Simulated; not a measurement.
## Au, alloy series

The parent structure is Au in the fcc (Cu type) structure (space group Fm-3m, No. 225; a = 4.083 Å).

The other end (x = 1) is Cu in the fcc (Cu type) structure (space group Fm-3m, No. 225): 11.32 Å³/atom, gap zero.

Cu replaces a fraction x of Au; each row is one arrangement (x, atoms in the cell, starting space group or random), fully relaxed.

All numbers come from PBEsol, no spin-orbit coupling.

Candidates:
(a) x(Cu) = 0.5, 4 atoms, I4_1/amd
(b) x(Cu) = 0.25, 4 atoms, C2/m
(c) x(Cu) = 0.75, 4 atoms, Pm-3m
(d) x(Cu) = 0.333, 3 atoms, I4/mmm

Base values:

| Quantity | Value |
|---|---|
| Volume per atom | 17.02 Å³ |

Question: Order them by volume per atom, lowest first.

Answer: (c) x(Cu) = 0.75, 4 atoms, Pm-3m (12.80 Å³), (a) x(Cu) = 0.5, 4 atoms, I4_1/amd (14.32 Å³), (d) x(Cu) = 0.333, 3 atoms, I4/mmm (15.16 Å³), (b) x(Cu) = 0.25, 4 atoms, C2/m (15.76 Å³)

These are small ordered cells, not random alloys; other orderings at the same x differ. Whether these cells are dynamically stable was not tested. The final runs are not spin-polarised.
